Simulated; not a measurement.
## Effect of tensor shear ε_yz = +2.01 % on SrO

Base system: SrO in the rock salt structure (space group Fm-3m, No. 225; a = 5.122 Å). Axes: x, y, z lie along the cube axes.

Perturbation: a pure shear with ε_yz = ε_zy = 0.0201; the atoms relax in the strained cell.

Level of theory: PBEsol/PAW, scalar-relativistic without spin-orbit coupling. Γ-centred 11×11×11 mesh, Fermi–Dirac width 0.05 eV.

```json
[
 {"quantity": "volume per atom", "base": "16.80 Å³", "changed": "16.79 Å³", "shift": "-0.01 Å³"},
 {"quantity": "space group", "base": "Fm-3m (No. 225)", "changed": "Immm (No. 71)", "shift": "–"},
 {"quantity": "shortest interatomic distance", "base": "2.561 Å", "changed": "2.561 Å", "shift": "0.000 Å"},
 {"quantity": "energy relative to the base (free energy F)", "base": "0 meV/atom", "changed": "+4.6 meV/atom", "shift": "+4.6 meV/atom"},
 {"quantity": "pressure (mean of the normal stresses, compression positive)", "base": "0.01 GPa", "changed": "-0.01 GPa", "shift": "-0.02 GPa"},
 {"quantity": "band gap", "base": "3.20 eV", "changed": "3.14 eV", "shift": "-0.055 eV"},
 {"quantity": "gap character", "base": "–", "changed": "indirect, Γ → X", "shift": "–"},
 {"quantity": "valence-band top at Γ (three highest levels, from the VBM)", "base": "0.00, 0.00, 0.00 eV", "changed": "0.00, -0.05, -0.09 eV", "shift": "–"},
 {"quantity": "stress (xx, yy, zz, yz, xz, xy; compression positive)", "base": "–", "changed": "(-0.08, 0.03, 0.03, -2.21, 0.00, 0.00) GPa", "shift": "–"}
]
```

Final structure:

```xyz
2
Lattice="0.0000 2.6126 2.6126 2.5611 0.0515 2.5611 2.5611 2.5611 0.0515" Properties=species:S:1:pos:R:3 pbc="T T T"
O      0.0000     0.0000     0.0000
Sr     2.5611     2.6126     2.6126
```

Cost of the whole job for the changed cell (relaxation, final SCF and bands): about 17 core-seconds (a rough figure).

No phonon test of stability was made. k-point labels follow each cell's own Brillouin zone.
